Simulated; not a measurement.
Phonon-limited resistivity of CoSi (P2_13) against temperature in μΩ·cm, PBEsol, DFPT electron-phonon coupling, linearised Boltzmann equation, harmonic crystal at a fixed cell.

```
T         ρ
-----  ----
50 K   1.24
77 K    5.7
100 K  12.4
150 K     …
200 K     …
250 K    55
273 K    57
300 K    60
350 K    64
400 K    68
500 K    75
600 K    83
800 K    99
```

### Question
Some entries are withheld; supply them.

### Answer

- 150 K, ρ: 30
- 200 K, ρ: 45

A metal at this level (no band gap). Only scattering by harmonic phonons is included (no impurities, grain boundaries, electron-electron scattering or thermal expansion). Spin-orbit coupling is left out. Few carriers conduct, so the values hang on small band overlaps. Halving the electron mesh (20x20x20) moves the resistivity by up to 14 %. Smearing 0.20 eV; phonons on a 3x3x3 q mesh, which this run doesn't test and which matters most at low temperature.

Treated as nonmagnetic (a ferromagnetic start lost its moment, other orders weren't tried): CoSi (P2_13).
